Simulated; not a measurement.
Step 1 of the relaxation of N interstitial in polar orthorhombic ZrO2, charge 0: positions (Å) and forces (eV/Å). Computed with PBE, PAW (plane waves to 420 eV). 2×2×2 shifted k-points, spin-polarised from a moment of 1 μB. The relaxation began from the geometry relaxed at the charge before, with small random moves. Other starts of this defect can end lower.

```
97
Lattice="10.6476 0.0000 0.0000 0.0000 10.1959 0.0000 0.0000 0.0000 10.2564" Properties=species:S:1:pos:R:3:forces:R:3 pbc="T T T"
Zr     0.1565     1.3334     1.3204   -0.5253   -0.3161   -0.3109
Zr     2.4882     1.4041     3.8391    0.6307   -0.4566    0.2787
Zr     2.7687     3.6477     1.1201    0.3084   -0.2160   -0.6071
Zr     5.2678     3.6914     3.9622    1.3788   -1.4237    0.2893
O      0.7306     0.3429     3.1496   -0.0693    0.2471    0.0789
O      1.1774     2.6819    -0.0082    0.2464    0.1127   -0.0731
O      1.4272     2.7792     2.5362    0.4051    0.1375    0.2224
O      1.9289     0.3255     0.5904    0.0077    0.0903    0.0271
O      3.2937     5.0423     2.6676    0.0699   -0.1201    2.1208
O      3.8764     2.2899    -0.0122   -0.1898    0.1779    0.0940
O      4.1229     2.4668     2.5497   -0.4744    0.4810    0.5411
O      4.5982     4.7395     0.4633   -0.3253   -0.0507    0.4314
Zr     0.1994     1.3734     6.4147   -0.6087   -0.5137    0.4287
Zr     2.4622     1.3415     8.9502    0.2139   -0.4124   -0.1405
Zr     2.8424     3.7863     6.3730    0.5743   -1.2277    1.2041
Zr     5.1274     3.7271     8.9291    0.2965   -0.2385    0.0333
O      0.6929     0.3373     8.2671    0.0408   -0.0332   -0.0951
O      1.2533     2.7402     5.1165    0.0965    0.3335    0.0457
O      1.4426     2.7132     7.6775   -0.0086    0.4989   -0.1946
O      1.9819     0.3552     5.7172   -0.3354    0.0481   -0.0790
O      3.3078     4.6984     8.3298   -0.1024   -0.0954   -0.2138
O      3.9678     2.1950     5.1935   -0.3644    0.8728   -0.6929
O      4.0570     2.3141     7.7161    0.0376    0.1321   -0.0109
O      4.7924     4.5957     6.0633   -0.5966   -0.3426   -0.8013
Zr     0.1580     6.4482     1.3442   -0.2550    0.1495   -0.2534
Zr     2.4367     6.5288     4.0263   -0.7585    1.5561   -0.1244
Zr     2.8086     8.8367     1.3596    0.0644    0.1862   -0.3469
Zr     5.1682     8.8485     3.9247    0.2596    0.2292    0.0219
O      0.6755     5.5042     3.2290    0.2784   -0.4678    0.3128
O      1.1758     7.8099     0.0649    0.0343   -0.0403    0.0532
O      1.3972     7.8625     2.6041    0.1889   -0.0960    0.2349
O      1.8876     5.3962     0.4884   -0.0550   -0.4788    0.5910
O      3.3703     9.9063     3.1760    0.0899   -0.0457   -0.0143
O      3.8113     7.4396     0.0944   -0.0142   -0.0151    0.0535
O      4.1242     7.5455     2.6520   -0.2037   -0.3360    0.2007
O      4.5999     9.8389     0.6106   -0.0939    0.0553    0.1283
Zr     0.1233     6.4547     6.4859   -0.5430    0.2926    0.3114
Zr     2.4571     6.4308     9.0062    0.1090    0.3219   -0.0841
Zr     2.8183     8.8440     6.4789    0.0878    0.2771    0.4145
Zr     5.1306     8.8142     9.0610    0.1537    0.0628   -0.0974
O      0.6234     5.4747     8.3346    0.0725   -0.0780   -0.1460
O      1.1837     7.8622     5.1972    0.2647   -0.2839   -0.0409
O      1.4176     7.8499     7.7644   -0.0021   -0.0832   -0.1253
O      1.9553     5.5310     5.9723   -0.2981    0.3809   -0.4517
O      3.3582     9.8189     8.3089   -0.1424    0.0478   -0.0630
O      3.8873     7.4557     5.2461   -0.1999   -0.3305   -0.3231
O      4.0977     7.4282     7.7862   -0.1046   -0.0146   -0.0256
O      4.6183     9.8076     5.7823   -0.0391   -0.2988   -0.1275
Zr     5.4673     1.3569     1.3252    0.3156   -0.2259   -0.3139
Zr     7.8344     1.3355     3.8864    0.1595   -0.1280    0.0396
Zr     8.1327     3.7351     1.3232    0.0629   -0.0870   -0.0881
Zr    10.5094     3.7339     3.8812   -1.1790    0.2506   -0.3873
O      6.0295     0.3432     3.1716   -0.0805    0.0031   -0.0120
O      6.5088     2.7234     0.0465   -0.1044    0.0458   -0.0118
O      6.7917     2.6884     2.6107   -0.1509    0.1585    0.1754
O      7.2478     0.3250     0.5957   -0.0259   -0.0496    0.0965
O      8.6742     4.7364     3.1752    0.1561   -0.0867   -0.0161
O      9.1780     2.3606     0.0420    0.0622    0.0773    0.1264
O      9.4372     2.3535     2.6122    0.1844    0.0672    0.1081
O      9.9036     4.7452     0.6187    0.1766    0.0543   -0.0163
Zr     5.4874     1.3188     6.4612    0.0377   -0.0674    0.3189
Zr     7.7948     1.3445     9.0313    0.0790   -0.1278   -0.0660
Zr     8.1613     3.7264     6.4526   -0.0974   -0.0419    0.2102
Zr    10.4565     3.7471     9.0107   -0.3956   -0.0985   -0.0954
O      6.0127     0.3099     8.3064    0.0204   -0.0227    0.0150
O      6.6042     2.6870     5.2040   -0.2085    0.2473   -0.3415
O      6.7607     2.6986     7.7381   -0.0161    0.1048   -0.0192
O      7.2595     0.3001     5.7096   -0.0106    0.0497   -0.0945
O      8.6666     4.7479     8.2974    0.0818   -0.1009   -0.0371
O      9.2140     2.3571     5.1726    0.3591    0.0722   -0.0286
O      9.4245     2.3581     7.7406    0.2217    0.1069   -0.1737
O      9.9040     4.7595     5.7194    0.5271   -0.0294   -0.0067
Zr     5.3915     6.3801     1.3696    0.5873    0.6299   -0.7695
Zr     7.8116     6.4465     3.8889    0.2608    0.1848    0.1574
Zr     8.1054     8.8088     1.3379   -0.0074    0.1209   -0.2076
Zr    10.4709     8.8413     3.8729   -0.4735    0.0864    0.1091
O      6.0271     5.4156     3.1604   -0.6485   -0.3761    0.2854
O      6.4802     7.7938     0.0811   -0.0448   -0.1730    0.1428
O      6.7611     7.8231     2.6366   -0.0896   -0.1382    0.1028
O      7.2430     5.4307     0.6379   -0.0757    0.0256    0.0926
O      8.6910     9.8471     3.1422    0.1619   -0.0562    0.0476
O      9.1650     7.4615     0.0672    0.0987   -0.0361    0.0938
O      9.4050     7.4501     2.6208    0.1156    0.0183   -0.0148
O      9.9027     9.8491     0.5957    0.1136    0.0928    0.0911
Zr     5.4928     6.4434     6.5018    0.4559    0.5011    0.3872
Zr     7.7939     6.4379     9.0579   -0.0941    0.0983    0.0002
Zr     8.1351     8.8214     6.4633    0.0825    0.1181    0.1330
Zr    10.4684     8.8266     9.0321   -0.1873    0.2180   -0.0537
O      6.0418     5.4473     8.3364   -0.0420   -0.0214   -0.0571
O      6.5337     7.8002     5.1932   -0.0741    0.0155   -0.0634
O      6.7567     7.8089     7.7616    0.0114   -0.0229   -0.0327
O      7.2716     5.4249     5.7141   -0.0151   -0.0762   -0.0441
O      8.6874     9.8533     8.2914   -0.0394   -0.0542   -0.0093
O      9.1838     7.4651     5.1787    0.1167   -0.0313    0.0166
O      9.4017     7.4641     7.7700    0.1545   -0.0902   -0.1762
O      9.9110     9.8590     5.7182    0.2703    0.1247   -0.1015
N      3.4077     4.6919     4.0479   -0.4133   -0.0065   -2.1855
```

The cell's energy here lies 0.66 eV above the relaxed end, reached after 8 steps.
